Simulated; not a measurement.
Surface energy of the (20-23) surface of hcp Lu in its 1x1 cell, outermost plane spacing 0.19 Å in the ideal cut, worked from total energies, which count from the potentials' own zero.

Level of theory: r2SCAN, at the PBE geometry (plane waves to 500 eV, PAW).

Model: 20-atom slab, 10.7 Å thick at the start, 11x3x1 mesh, Fermi-Dirac 0.1 eV, dipole correction, single point; on the structure that PBE left under its start's symmetry; no spin, no spin-orbit, no U.

```csv
quantity,value
"slab, Lu20",-294866.3257 eV
"bulk cell, Lu2, on the slab's in-plane mesh",-29487.3955 eV
area of one face,49.893 Å²
```

Task: What surface energy follows, as the mean over the slab's two faces?

Result: the slab holds N = 10 bulk cells, so E(slab) − N·E(bulk) = 7.630 eV. Divided by 2A = 99.79 Å² this is 76.5 meV/Å², and with 1 eV/Å² = 16.02 J/m², γ = 1.23 J/m².
